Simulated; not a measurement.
Relaxation of the outer planes of the (111) surface of fcc Ni, ferromagnetic in its 1x1 cell, outermost plane spacing 2.03 Å in the ideal cut.

Level of theory: PBE (plane waves to 420 eV, PAW).

Slab: 5 atoms, 8.1 Å thick at the start (thin: gaps and levels are the slab's own); k 17x17x1, smearing 0.1 eV, dipole-corrected; all atoms relaxed; held to the start's symmetry, so lower structures may exist; spin-polarised, no spin-orbit, no U.

```
plane  atoms  bulk spacing to the next (Å)  relaxed spacing (Å)  change (%)  rumpling (Å)
-----  -----  ----------------------------  -------------------  ----------  ------------
1         Ni                         2.032                2.006        -1.3          0.00
```
